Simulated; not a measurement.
Start from RbCl in the rock salt structure (space group Fm-3m, No. 225).

```yaml
crystal:
  lattice:
    - [0.00000, 3.30692, 3.30692]
    - [3.30692, 0.00000, 3.30692]
    - [3.30692, 3.30692, 0.00000]
  atoms:
    - { symbol: Cl, position: [0.00000, 0.00000, 0.00000] }
    - { symbol: Rb, position: [0.50000, 0.50000, 0.50000] }
```

Method: plane-wave PAW DFT at the r2SCAN level (unnamed code 500 eV), no SOC.

Before the change:

The band gap is 5.55 eV and the electron mass is 0.43 mₑ (at Γ).

Perturbation: an isotropic linear strain of −0.58 %, atoms relaxed at fixed cell.

Task: What happens to the band gap and electron mass?

Result: The band gap rises by 0.06 eV (5.55 eV → 5.61 eV); the electron mass is still 0.43 mₑ (at Γ).

Masses are band curvatures over ±0.01 Å⁻¹ around the edge. Stability against distortions was not tested.
